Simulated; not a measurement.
Checking a run of the unnamed code on Al2FeO4 (P1, 14 atoms in the cell). The aim is a self-consistent single point with DFT, PBEsol, plane waves, default PAW files made with PBE.

This input was run:

Unnamed-code input:
```yaml
# Al2FeO4
crystal:
  lattice:
    - [0.000000, 4.077895, 4.077895]
    - [4.077895, 0.000000, 4.077895]
    - [4.077895, 4.077895, 0.000000]
  atoms:
    - { symbol: Fe, position: [0.749431, 0.748443, 0.752952], spin: 4.0 }
    - { symbol: Fe, position: [0.508995, 0.499853, 0.495019], spin: 4.0 }
    - { symbol: Al, position: [0.126547, 0.124786, 0.120063] }
    - { symbol: Al, position: [0.624610, 0.126735, 0.122058] }
    - { symbol: Al, position: [0.126127, 0.126959, 0.629048] }
    - { symbol: Al, position: [0.126208, 0.621630, 0.120639] }
    - { symbol: O, position: [0.879091, 0.894665, 0.890101] }
    - { symbol: O, position: [0.915313, 0.356720, 0.360472] }
    - { symbol: O, position: [0.884933, 0.888994, 0.337622] }
    - { symbol: O, position: [0.355071, 0.918193, 0.369200] }
    - { symbol: O, position: [0.337542, 0.890204, 0.891633] }
    - { symbol: O, position: [0.363094, 0.357133, 0.367419] }
    - { symbol: O, position: [0.891461, 0.329406, 0.884597] }
    - { symbol: O, position: [0.361575, 0.366279, 0.909179] }
basis:
  ecutwfc: 65.0
kpoints:
  mp_grid: { grid: [3, 3, 3] }
hamiltonian:
  xc: pbesol
  pseudopotentials: { kind: paw }
magnetization:
  spin_polarized: true
scf:
  occupations: { method: fermi_dirac, width: 0.1 }
output:
  forces: true
  eigenvalues: true
  stress: true
```

Log, with long lists cut:

```
WARN basis.ecutwfc = 65 eV is below the records' recommended cutoff, and the density's cutoff is lower with it unless basis.ecutrho_ratio is high enough to …
   [... lines left out ...]
Space group: P1 (ITA 1), of the structure as read, at distance tolerance 5.1e-5 Å
Magnetic group: BNS 1.1 (UNI 1), of the structure as read, at distance tolerance 5.1e-5 Å
k-points: 14 of 27 (time reversal used)
PAW frozen core: Fe, regenerated for the run's functional, and the local potential with it
PAW frozen core: Al, regenerated for the run's functional, and the local potential with it
PAW frozen core: O, regenerated for the run's functional, and the local potential with it
Initial density: superposition of atomic densities (chi_scale 0.1, normalization cell, long waves kept (reshape's long-wave potential 0.19 eV rms))
Starting moments: Σ|m| = 8 μB on 2 of 14 sites
Initial wavefunctions: pseudopotential atomic-orbital guess
Eigensolver: davidson
Functional: x = pbesol(κ = 0.804, μ = 0.12345679012345678), c = pbesol(β = 0.046)
SCF iter   1: F=—  HF=-14281.269627 eV  |F-HF|=—  |Δ(HF+E_count)|=         —  Δρ=7.97e-1 (↑7.97e-1 ↓5.04e-1)  dr2=1.62e3  dr2_m=4.15e1  M=0.546 μB ∫|m|=0.648 μB  β_m=0.30  ethr=3.10e-3  ⟨swp⟩=1.0  Hψ=4454  notcnv=0
Mixer restart at iter 1: flushing history
all-band conjugate gradients solve this SCF's bands
preconditioner: auto → Kerker (q_TF=auto, 2.557 Å⁻¹)
   [... lines left out ...]
SCF iter  17: F=—  HF=-13062.706170 eV  |F-HF|=—  |Δ(HF+E_count)|=  8.17e-10  Δρ=5.57e-7 (↑4.65e-7 ↓5.57e-7)  dr2=3.37e-10  dr2_m=2.43e-10  M=-0.000 μB ∫|m|=0.000 μB  β_m=1.00  ethr=3.50e-12  ⟨swp⟩=14.1  Hψ=9137  notcnv=0
SCF iter  18: F=-13062.706170 eV  HF=-13062.706170 eV  |F-HF|=3.64e-12  |Δ(HF+E_count)|=  2.84e-10  Δρ=4.32e-8 (↑4.32e-8 ↓4.29e-8)  dr2=7.38e-12  dr2_m=1.41e-12  M=0.000 μB ∫|m|=0.000 μB  ethr=1.00e-12  ⟨swp⟩=2.0  Hψ=2382  notcnv=0
SCF 1 converged in 18 iterations: F = -13062.706170 eV  dr2 = 7.38e-12
WARN: the starting moments were not kept: the SCF closed with an absolute magnetisation of 5.4e-6 μB, where they sum to 8 μB in size (2 sites) …
   [... lines left out ...]
Absolute magnetization: 0.0000 μB (∫|ρ↑−ρ↓|, with the PAW one-centre terms)
Free energy (F): -13062.706170 eV
Fermi energy:    21.419230 eV
   [... lines left out ...]
  atom  14  O      2.88866482     3.63415071    -4.24585382
--- Stress (GPa, compression-positive) ---
       85.414803      -1.551355      -9.189579
       -1.551362      65.610893       8.632075
       -9.189576       8.632071      68.862379
  P = ⅓ Tr σ = 73.2960 GPa (732.960 kbar)
  The stress holds the Pulay correction. Without it, at fixed plane waves, as pw.x and ABINIT print it: P = -2121.6860 GPa
```

Question: Is anything amiss in this input, and did it matter?

Answer: The run is not sound. The fault is a basis or grid far too coarse for these potentials. Far below the cutoff that the potentials were made for, the basis cannot represent the orbitals near the nuclei, and energies, forces and above all the stress go wrong. To fix it, restore the cutoff that the potentials need and check convergence. The run converged in 18 iterations without an error; against the sound input the free energy goes up by 174 eV/atom, the pressure goes from -2.64 to 73.30 GPa and the largest force goes from 1.043 to 11.55 eV/Å. The magnetic state differs too: the coarse run ends non-magnetic, the sound one antiferromagnetic. At a fixed set of plane waves, without the program's Pulay estimate, the pressure is -2121.69 GPa against -3.46 GPa.

The sound input it was made from differs as follows (other fixes are possible):
```diff
-basis:
-  ecutwfc: 65.0
```

With that input, the run converged in 24 iterations: free energy E − TS (on the zero of these files) -15496.2879 eV; Fermi level (on the code's own zero) 11.31 eV; pressure -2.64 GPa; largest force (vector length) 1.043 eV/Å; size of the cell's spin moment 0.02 μB (DFT, PBEsol, plane waves, default PAW files made with PBE).

On the sound input: the starting cell comes from a database of published, mostly measured structures (it also holds non-ambient and calculated ones), without a prior relaxation at this level. Its atoms were displaced at random from the sites of space group no. 227. The magnetic order is the one reached from the typed start; others were not searched systematically. The typed start was ferromagnetic, but the run ended antiferromagnetic, with moments of 3.08 and -3.07 μB on the two Fe atoms, so the cell's total nearly cancels. Forces in this geometry exceed 1 eV/Å. The unnamed code's pressure includes its estimate of the finite-basis (Pulay) stress. Without the estimate this run gives -3.46 GPa. Without a gap this mesh is coarse (it stands for a supercell whose shortest vector is 17 Å).
